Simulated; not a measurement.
# Response to strain in GaP

Consider GaP in the zinc blende structure (space group F-43m, No. 216; a = 5.438 Å). Axes: x, y, z lie along the cube axes.

Strains are applied to the cell and any free atomic positions relax; under biaxial strain the out-of-plane vector relaxes too; under stress the whole cell relaxes.

The values are results of PBEsol (plane waves to 420 eV, PAW, no SOC), not measurements.

Notes on the quantities. energy relative to the base: free energy F; pressure: mean of the normal stresses, compression positive.

| case | energy relative to the base | gap character | electron mass | pressure | volume per atom |
|---|---|---|---|---|---|
| base | 0 meV/atom | – | 1.2 mₑ along k, 0.23 mₑ across (off the special points) | 0.00 GPa | 20.11 Å³ |
| biaxial strain +2.07 %, plane normal [001], relaxed out of plane | +7.2 meV/atom | indirect, Γ → Γ–M (87 % along) | 0.93 mₑ along k, 0.23 mₑ across (off the special points) | -1.81 GPa | 20.56 Å³ |
| biaxial strain +2.22 %, plane normal [001], relaxed out of plane | +8.3 meV/atom | indirect, Γ → Γ–M (87 % along) | 0.92 mₑ along k, 0.23 mₑ across (off the special points) | -1.93 GPa | 20.59 Å³ |
| biaxial strain +1.21 %, plane normal [111], relaxed out of plane | +3.5 meV/atom | indirect, Γ → T | 1.8 mₑ along k, 0.13 mₑ across (at T, the cubic cell's L point along [111]) | -1.51 GPa | 20.48 Å³ |
| uniaxial strain ε_xx = −4.90 % | +21 meV/atom | indirect, Γ → Γ–M (88 % along) | 0.98 mₑ along k, 0.23 mₑ across (off the special points) | 4.70 GPa | 19.12 Å³ |
| uniaxial strain ε_xx = −2.15 % | +4.0 meV/atom | indirect, Γ → Γ–M (87 % along) | 1.1 mₑ along k, 0.23 mₑ across (off the special points) | 1.93 GPa | 19.67 Å³ |
| uniaxial strain ε_zz = +0.99 % | +0.8 meV/atom | indirect, Γ → Γ–X (87 % along) | 1.1 mₑ along k, 0.23 mₑ across (off the special points) | -0.82 GPa | 20.31 Å³ |
| uniaxial stress, 1 GPa tension along z | +0.6 meV/atom | indirect, Γ → Γ–X (87 % along) | 1.1 mₑ along k, 0.23 mₑ across (off the special points) | – | 20.19 Å³ |
| tensor shear ε_xy = −1.16 % | +2.3 meV/atom | indirect, Γ → X | – | 0.02 GPa | 20.10 Å³ |
| tensor shear ε_yz = −3.27 % | +18 meV/atom | indirect, Γ → X | – | 0.12 GPa | 20.09 Å³ |

Masses are band curvatures over ±0.01 Å⁻¹ around the edge. Along k means along the line from Γ to the band edge. Stability under load was not tested beyond the relaxation. k-point labels follow each cell's own Brillouin zone.

The program is a quantum-chemistry and plane-wave code.
